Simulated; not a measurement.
Consider Li in the bcc (W type) structure (space group Im-3m, No. 229; a = 3.435 Å; relaxed with 0.1 eV smearing). Axes: x, y, z lie along the cube axes.

Method: DFT with PBE, PAW potentials and a 420 eV plane-wave cutoff, no SOC.

Base values:

```
Quantity                        Result
-----------------------------  -------
Pressure                       0.0 GPa
Shortest interatomic distance  2.975 Å
```

Perturbation: uniaxial strain ε_zz = +2.50 %, all other strain components held at zero, atoms relaxed at fixed cell.

Predict the new energy relative to the base, pressure and shortest interatomic distance.

The energy goes up by 0.5 meV/atom; the pressure (mean of the normal stresses, compression positive) goes from zero to -0.3 GPa; the shortest interatomic distance increases by 0.025 Å to 3.000 Å.

Whether these cells are dynamically stable was not tested.
